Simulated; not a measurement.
Start of a relaxation of (LaScO3)2/(KTaO3)5 cubic perovskite (001) superlattice on LaScO3 (LaScO3 held in this type, which need not be the stable form; untilted, as the cell's symmetry holds it, where a distortion can lie lower):

```yaml
crystal:
  lattice:
    - [4.07074, 0.00000, 0.00000]
    - [0.00000, 4.07074, 0.00000]
    - [0.00000, 0.00000, 28.07115]
  atoms:
    - { symbol: La, position: [0.00000, 0.00000, 0.00000] }
    - { symbol: O, position: [0.50000, 0.50000, 0.00000] }
    - { symbol: Sc, position: [0.50000, 0.50000, 0.07251] }
    - { symbol: O, position: [0.50000, 0.00000, 0.07251] }
    - { symbol: O, position: [0.00000, 0.50000, 0.07251] }
    - { symbol: La, position: [0.00000, 0.00000, 0.14502] }
    - { symbol: O, position: [0.50000, 0.50000, 0.14502] }
    - { symbol: Sc, position: [0.50000, 0.50000, 0.21752] }
    - { symbol: O, position: [0.50000, 0.00000, 0.21752] }
    - { symbol: O, position: [0.00000, 0.50000, 0.21752] }
    - { symbol: K, position: [0.00000, 0.00000, 0.28927] }
    - { symbol: O, position: [0.50000, 0.50000, 0.28927] }
    - { symbol: Ta, position: [0.50000, 0.50000, 0.36027] }
    - { symbol: O, position: [0.50000, 0.00000, 0.36027] }
    - { symbol: O, position: [0.00000, 0.50000, 0.36027] }
    - { symbol: K, position: [0.00000, 0.00000, 0.43127] }
    - { symbol: O, position: [0.50000, 0.50000, 0.43127] }
    - { symbol: Ta, position: [0.50000, 0.50000, 0.50227] }
    - { symbol: O, position: [0.50000, 0.00000, 0.50227] }
    - { symbol: O, position: [0.00000, 0.50000, 0.50227] }
    - { symbol: K, position: [0.00000, 0.00000, 0.57326] }
    - { symbol: O, position: [0.50000, 0.50000, 0.57326] }
    - { symbol: Ta, position: [0.50000, 0.50000, 0.64426] }
    - { symbol: O, position: [0.50000, 0.00000, 0.64426] }
    - { symbol: O, position: [0.00000, 0.50000, 0.64426] }
    - { symbol: K, position: [0.00000, 0.00000, 0.71526] }
    - { symbol: O, position: [0.50000, 0.50000, 0.71526] }
    - { symbol: Ta, position: [0.50000, 0.50000, 0.78625] }
    - { symbol: O, position: [0.50000, 0.00000, 0.78625] }
    - { symbol: O, position: [0.00000, 0.50000, 0.78625] }
    - { symbol: K, position: [0.00000, 0.00000, 0.85725] }
    - { symbol: O, position: [0.50000, 0.50000, 0.85725] }
    - { symbol: Ta, position: [0.50000, 0.50000, 0.92825] }
    - { symbol: O, position: [0.50000, 0.00000, 0.92825] }
    - { symbol: O, position: [0.00000, 0.50000, 0.92825] }
```

All values below come from PBE (plane waves to 420 eV, PAW). Scalar-relativistic, without spin–orbit coupling; the runs are not spin-polarised. Its k-point mesh 9×9×2, Fermi–Dirac width 0.05 eV.

Held fixed: cell quantities a, b, angles; free forces relaxed under 0.02 eV/Å.

Problem. What does it relax into, and how much energy is released?

Solution. The energy falls by 3.920 eV, and the end has space group P4mm, which the start had and the run cannot lower.

```yaml
crystal:
  lattice:
    - [4.07074, 0.00000, 0.00000]
    - [0.00000, 4.07074, 0.00000]
    - [0.00000, 0.00000, 28.65571]
  atoms:
    - { symbol: La, position: [0.00000, 0.00000, 0.00760] }
    - { symbol: O, position: [0.50000, 0.50000, 0.99281] }
    - { symbol: Sc, position: [0.50000, 0.50000, 0.07254] }
    - { symbol: O, position: [0.50000, 0.00000, 0.05833] }
    - { symbol: O, position: [0.00000, 0.50000, 0.05833] }
    - { symbol: La, position: [0.00000, 0.00000, 0.15982] }
    - { symbol: O, position: [0.50000, 0.50000, 0.14196] }
    - { symbol: Sc, position: [0.50000, 0.50000, 0.22235] }
    - { symbol: O, position: [0.50000, 0.00000, 0.20885] }
    - { symbol: O, position: [0.00000, 0.50000, 0.20885] }
    - { symbol: K, position: [0.00000, 0.00000, 0.29443] }
    - { symbol: O, position: [0.50000, 0.50000, 0.29508] }
    - { symbol: Ta, position: [0.50000, 0.50000, 0.36248] }
    - { symbol: O, position: [0.50000, 0.00000, 0.36458] }
    - { symbol: O, position: [0.00000, 0.50000, 0.36458] }
    - { symbol: K, position: [0.00000, 0.00000, 0.43398] }
    - { symbol: O, position: [0.50000, 0.50000, 0.43531] }
    - { symbol: Ta, position: [0.50000, 0.50000, 0.50308] }
    - { symbol: O, position: [0.50000, 0.00000, 0.50517] }
    - { symbol: O, position: [0.00000, 0.50000, 0.50517] }
    - { symbol: K, position: [0.00000, 0.00000, 0.57407] }
    - { symbol: O, position: [0.50000, 0.50000, 0.57560] }
    - { symbol: Ta, position: [0.50000, 0.50000, 0.64341] }
    - { symbol: O, position: [0.50000, 0.00000, 0.64548] }
    - { symbol: O, position: [0.00000, 0.50000, 0.64548] }
    - { symbol: K, position: [0.00000, 0.00000, 0.71421] }
    - { symbol: O, position: [0.50000, 0.50000, 0.71589] }
    - { symbol: Ta, position: [0.50000, 0.50000, 0.78380] }
    - { symbol: O, position: [0.50000, 0.00000, 0.78584] }
    - { symbol: O, position: [0.00000, 0.50000, 0.78584] }
    - { symbol: K, position: [0.00000, 0.00000, 0.85381] }
    - { symbol: O, position: [0.50000, 0.50000, 0.85613] }
    - { symbol: Ta, position: [0.50000, 0.50000, 0.92515] }
    - { symbol: O, position: [0.50000, 0.00000, 0.92832] }
    - { symbol: O, position: [0.00000, 0.50000, 0.92832] }
```
